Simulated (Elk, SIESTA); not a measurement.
An Elk input for a self-consistent single point of a (001) slab of Pb (cut from a parent of space group no. 194; 4 atoms in the cell) (DFT, PBE, all-electron FP-LAPW, Elk's shipped species files, APW+lo basis with extra local orbitals):

```
tasks
  0

xctype
  20

rgkmax
  7.5

gmaxvr
  16.0

nxlo
  2

lorbcnd
  .true.

lmaxi
  2

swidth
  0.00499791

maxscl
  100

scale
  1.889726125

avec
    3.5243700275   -0.0000000064    0.0000000000
   -1.7621850082    3.0521939794    0.0000000000
    0.0000000000    0.0000000000   22.6215000000

sppath
  './'

atoms
  1
  'Pb.in'
  4
  0.0000000000  0.0000000000  0.6905600000    0.0 0.0 0.0
  0.0000000000  0.0000000000  0.4364830000    0.0 0.0 0.0
  0.3333333333  0.6666666667  0.3094400000    0.0 0.0 0.0
  0.6666666667  0.3333333333  0.5635210000    0.0 0.0 0.0

ngridk
  11 11 1
```

Task: Translate this input to SIESTA.

Result: One input that does it (others would too):

```
# files in the folder: Pb.psml (PseudoDojo PBE standard)
SystemName  Pb
SystemLabel pb

NumberOfAtoms                4
NumberOfSpecies              1
%block ChemicalSpeciesLabel
  1 82 Pb
%endblock ChemicalSpeciesLabel
LatticeConstant              1.0 Bohr
%block LatticeVectors
     6.660094062    0.000000000    0.000000000
    -3.330047031    5.767810739    0.000000000
     0.000000000    0.000000000   42.748439528
%endblock LatticeVectors
AtomicCoordinatesFormat      Bohr
%block AtomicCoordinatesAndAtomicSpecies
     0.000000000    0.000000000   29.520362401  1
     0.000000000    0.000000000   18.658967131  1
    -0.000003330    3.845209082   13.228077128  1
     3.330050361    1.922601657   24.089643391  1
%endblock AtomicCoordinatesAndAtomicSpecies

XC.functional                GGA
XC.authors                   PBE
PAO.BasisSize                DZP
PAO.EnergyShift              0.005 Ry
MeshCutoff                   400 Ry
%block kgrid.MonkhorstPack
   11   0   0  0.0
    0  11   0  0.0
    0   0   1  0.0
%endblock kgrid.MonkhorstPack
OccupationFunction           FD
ElectronicTemperature        0.136 eV

MaxSCFIterations             150
SCF.Mixer.Method             Pulay
SCF.Mixer.Weight             0.2
SCF.Mixer.History            8
SCF.DM.Tolerance             1.0E-05
Diag.ParallelOverK           true
WriteForces                  true
```

Basis, cutoffs, solver keys and any potentials are the target program's own. This input uses DFT, GGA PBE, numerical atomic orbitals DZP, PseudoDojo PBE standard norm-conserving potentials (rewritten from UPF to PSML).

The starting cell comes from a database of computed structures (which also holds hypothetical and non-ambient phases and stackings), without a prior relaxation at this level. The slab is cut from that crystal, and its faces are unrelaxed.
